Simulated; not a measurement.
The parent structure is PtSe₂ in the CdI2 type structure (space group P-3m1, No. 164; a = 3.739 Å, c = 4.635 Å; layered; relaxed with 0.1 eV smearing). Axes: x lies along a and z along c of the hexagonal cell.

Method: PBEsol-D3(BJ) (PAW, no spin-orbit coupling).

Before the change:

The pressure is 0.0 GPa.

Modification: biaxial strain +1.50 %, plane normal [001], relaxed out of plane (Cartesian); in-plane vectors clamped, the third vector and the atoms free.

How does this affect the out-of-plane strain?

The out-of-plane strain amounts to -1.86 %.

What does the calculation give for the pressure after the change?

The pressure (mean of the normal stresses, compression positive) goes from zero to -2.1 GPa.

Stability against distortions was not tested. The final runs are not spin-polarised.
